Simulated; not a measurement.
Data:

End structure of CO on the 1x1 (111) surface of fcc Pt, one in a 2x2 cell, started at the site 'hollow Pt-Pt-Pt over Pt at depth 2.3 Å':

```
CELL_PARAMETERS angstrom
      5.61443     0.00000     0.00000
     -2.80721     4.86224     0.00000
      0.00000     0.00000    26.00000
ATOMIC_POSITIONS crystal
  Pt 0.16667 0.33333 0.36788
  Pt 0.16667 0.83333 0.36788
  Pt 0.66667 0.33333 0.36788
  Pt 0.66667 0.83333 0.36788
  Pt 0.33333 0.16667 0.45641
  Pt 0.33333 0.66667 0.45641
  Pt 0.83333 0.16667 0.45641
  Pt 0.83333 0.66667 0.45641
  Pt 0.99886 0.00114 0.54271
  Pt 0.99886 0.49773 0.54271
  Pt 0.50227 0.00114 0.54271
  Pt 0.50000 0.50000 0.54236
  Pt 0.16356 0.33178 0.63277
  Pt 0.16667 0.83333 0.62776
  Pt 0.66822 0.33178 0.63277
  Pt 0.66822 0.83644 0.63277
  C  0.50000 0.50000 0.68398
  O  0.50000 0.50000 0.72957
```

Slab: 18 atoms, 6.9 Å thick at the start under the adsorbate (thin: gaps and levels are the slab's own); k 6x6x1, smearing 0.1 eV, dipole-corrected; 8 atoms held, the rest relaxed; held to the start's symmetry, so lower structures may exist; no spin, no spin-orbit, no U. At the end it is bonded to 3 Pt. In D3-corrected PBE this state lies 0.03 eV over the lowest of the starts that converged ('bridge Pt-Pt (span 2.8 Å)').

A negative adsorption energy means that the adsorbate is more stable on the surface than in its reference.

**Question.** Predict the work function of the top face from PBE with D3(BJ) dispersion.

**Answer.** 6.48 eV

**Question.** What adsorption energy against CO(g) does PBE with D3(BJ) dispersion give?

**Answer.** -1.94 eV

**Question.** Predict the change of the top face's work function against the clean slab from PBE with D3(BJ) dispersion.

**Answer.** 0.82 eV
